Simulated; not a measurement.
# Co-slab (1×1) on hBN (1×1), started at parallel, shifted by (1/3,2/3) (facing Co atop N, held by symmetry; layers strained to one cell; started ferromagnetic); the local minimum reached from a spacing of 2.1 Å and also from a farther start

Computed with PBE+D3(BJ) (plane waves to 420 eV, PAW). Spin–orbit coupling is left out. Its k-point mesh 21×21×1, Fermi–Dirac width 0.05 eV. A dipole correction is on.

- gap between facing atomic planes = 2.00 Å
- step of the vacuum level across the stack (top less bottom) = +1.35 eV
- in-plane strain of Co-slab against the same thin slab relaxed alone = +2.6 %
- interaction energy of the frozen layers = -93.3 meV/Å²
- end of the far start of the same cell = spacing 2.00 Å, energy 0.0 meV/Å² against this one
- interaction energy without the D3 term at this geometry = -38.9 meV/Å²
- work functions of the lower and upper faces = 3.59 and 4.94 eV
- estimate of the barrier from a rigid shift of the sheet's edges = withheld, since binding this strong or this close can mix the sheet's bands with the metal's
- work function of the free Co-slab face = 4.91 eV
- electron barrier by the Schottky–Mott rule, from the layers frozen as in the stack = 3.94 eV

```
Co4BN
1.0
    2.50882     0.00000     0.00000
   -1.25441     2.17270     0.00000
    0.00000     0.00000    27.08500
B N Co
1 1 4
Direct
  0.33333   0.66667   0.35537
  0.66667   0.33333   0.35090
  0.66667   0.33333   0.42930
  0.00000   0.00000   0.50017
  0.66667   0.33333   0.57472
  0.00000   0.00000   0.64610
```
Starting moments (μB, in the order of the record's atoms B N Co Co Co Co): 0.0 0.0 1.7 1.7 1.7 1.7.
